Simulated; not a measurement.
Base system: InP in the zinc blende structure (space group F-43m, No. 216; a = 5.960 Å).

All numbers come from PBE (plane waves to 420 eV, PAW, spin-orbit coupling left out).

Carriers are added at fixed cell with a uniform background; the Fermi–Dirac width is that of 300 K.

One change was made to it. Results:

```json
[
 {"quantity": "valley order (the lowest conduction-band minima on the path, energy above the VBM, named in the base's zone)", "base": "Γ 0.44 eV; L along ⟨111⟩ 1.38 eV; X along ⟨100⟩ 1.85 eV", "after": "Γ 0.43 eV; L along ⟨111⟩ 1.37 eV; X along ⟨100⟩ 1.81 eV"},
 {"quantity": "Fermi level relative to the doped band's edge (positive inside the band; to 0.05 eV)", "base": "–", "after": "+1.15 eV"}
]
```

Question: Which of these changes matches the shifts?
A. electrons 3.0×10^21 cm⁻³
B. holes 7.0×10^21 cm⁻³
C. electrons 1.0×10^22 cm⁻³
D. electrons 1.0×10^21 cm⁻³
E. electrons 7.0×10^21 cm⁻³

Answer: D, electrons 1.0×10^21 cm⁻³. For comparison, the Fermi level from band edge in the other runs: holes 7.0×10^21 cm⁻³ gives +0.70 eV; electrons 1.0×10^22 cm⁻³ gives +1.85 eV; electrons 3.0×10^21 cm⁻³ gives +1.45 eV; electrons 7.0×10^21 cm⁻³ gives +1.70 eV.

Charged cell with a jellium background: band edges are those of the host's band count, energies are not comparable with the neutral cell, and many-body gap narrowing is missing. Band values are those at the edges of the band gap. Relaxations started from symmetric cells, and stability against distortions was not tested.

The program is a code for electronic structure.
